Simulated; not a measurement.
PbF₄ (I4/mmm, No. 139)

These are HSE06 (PAW) values and carry that method's errors.

Run with plane-wave cutoff 500 eV, 8×8×8 k mesh, gaussian smearing 0.02 eV, scalar-relativistic PAW data made under PBE.

Cell (relaxed with r²SCAN):

```yaml
crystal:
  lattice:
    - [-2.14730, 2.14730, 3.98029]
    - [2.14730, -2.14730, 3.98029]
    - [2.14730, 2.14730, -3.98029]
  atoms:
    - { symbol: F, position: [0.24753, 0.24753, 0.00000] }
    - { symbol: F, position: [0.75247, 0.75247, 0.00000] }
    - { symbol: F, position: [0.50000, 0.00000, 0.50000] }
    - { symbol: F, position: [0.00000, 0.50000, 0.50000] }
    - { symbol: Pb, position: [0.00000, 0.00000, 0.00000] }
```

```yaml
band_gap: 3.90 eV (on the SCF k mesh)
```

Note: cell and atoms aren't relaxed at this level (largest force component 0.40 eV/Å, pressure -0.6 GPa).

Spin–orbit coupling is not included; with these elements it can move the gap by several tenths of an eV or more.

Static lattice: no zero-point or thermal effects.
